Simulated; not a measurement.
Worked example: self-consistent single point of GaAg (Pm-3m, 2 atoms in the cell) in the unnamed code.

Method of the run: LDA (PW92), PAW files made with PBE (plane waves; the unnamed code).

```xyz
2
Lattice="3.3172 0.0000 0.0000 0.0000 3.3172 0.0000 0.0000 0.0000 3.3172" Properties=species:S:1:pos:R:3 pbc="T T T"
Ga     1.6586     1.6586     1.6586
Ag     0.0000     0.0000     0.0000
```

Reference input (self-consistent single point, DFT, PBEsol, plane waves, PAW files made with PBE): basis.ecutwfc = 30.9 Ry; kpoints.mp_grid.grid = 13 13 13; hamiltonian.xc = pbesol; hamiltonian.pseudopotentials = {kind: paw} (the program's default PAW files); scf.occupations.method = gaussian; scf.occupations.width = 0.02 Ry. This run's input differs from it in these lines:

Unnamed-code input:
```diff
@@ -14,3 +14,3 @@
 hamiltonian:
-  xc: pbesol
+  xc: lda
   pseudopotentials: { paw: { folder: ./paw }, kind: paw }
```

Output (repeated stretches shortened):

```
SCF iter   1: F=—  HF=-11165.808756 eV  |F-HF|=—  |Δ(HF+E_count)|=         —  Δρ=9.00e-2  dr2=3.75e0  ethr=3.10e-3  ⟨swp⟩=4.1  Hψ=6539  notcnv=0
all-band conjugate gradients solve this SCF's bands
preconditioner: auto → none
SCF iter   2: F=—  HF=-11165.315805 eV  |F-HF|=—  |Δ(HF+E_count)|=   4.93e-1  Δρ=5.24e-2  dr2=1.46e0  ethr=3.10e-3  ⟨swp⟩=2.1  Hψ=2679  notcnv=0  defer=5
   [... lines left out ...]
SCF iter   5: F=—  HF=-11164.958318 eV  |F-HF|=—  |Δ(HF+E_count)|=   3.93e-3  Δρ=9.77e-4  dr2=1.35e-4  ethr=1.08e-5  ⟨swp⟩=2.0  Hψ=2643  notcnv=0  defer=6
SCF iter   6: F=—  HF=-11164.958406 eV  |F-HF|=—  |Δ(HF+E_count)|=   8.79e-5  Δρ=1.86e-4  dr2=1.43e-5  ethr=4.21e-7  ⟨swp⟩=2.1  Hψ=2945  notcnv=0  defer=6
SCF iter   7: F=—  HF=-11164.958401 eV  |F-HF|=—  |Δ(HF+E_count)|=   5.13e-6  Δρ=1.11e-5  dr2=3.64e-8  ethr=3.13e-10  ⟨swp⟩=3.9  Hψ=7687  notcnv=0
SCF iter   8: F=-11164.958401 eV  HF=-11164.958401 eV  |F-HF|=3.64e-10  |Δ(HF+E_count)|=   9.84e-9  Δρ=9.54e-7  dr2=3.94e-10  ethr=1.14e-10  ⟨swp⟩=2.2  Hψ=5656  notcnv=0
SCF 1 converged in 8 iterations: F = -11164.958401 eV  dr2 = 3.94e-10
Free energy (F): -11164.958401 eV
Internal energy: -11164.929399 eV  (E = F + TS)
E sigma→0 (E₀):  -11164.943900 eV
Entropy (-TS):   -0.029002 eV (-14.501 meV/atom)
Fermi energy:    12.845219 eV
--- Forces (eV/Å), atoms counted from 1 ---
  atom   1  Ga    -0.00000000    -0.00000000    -0.00000000
  atom   2  Ag    -0.00000000     0.00000000     0.00000000
--- Stress (GPa, compression-positive) ---
       -8.136883       0.000000       0.000000
       -0.000000      -8.136883       0.000000
        0.000000       0.000000      -8.136883
  P = ⅓ Tr σ = -8.1369 GPa (-81.369 kbar)
  The stress holds the Pulay correction. Without it, at fixed plane waves, as pw.x and ABINIT print it: P = -8.1771 GPa
```

The run converged in 8 iterations. Against the reference run the pressure goes from -5.32 to -8.14 GPa.

The starting cell comes from a database of computed structures (which also holds hypothetical and non-ambient phases and stackings), without a prior relaxation at this level. With a pressure of about -8 GPa the cell is away from its equilibrium volume at this level. The unnamed code's pressure includes its estimate of the finite-basis (Pulay) stress.
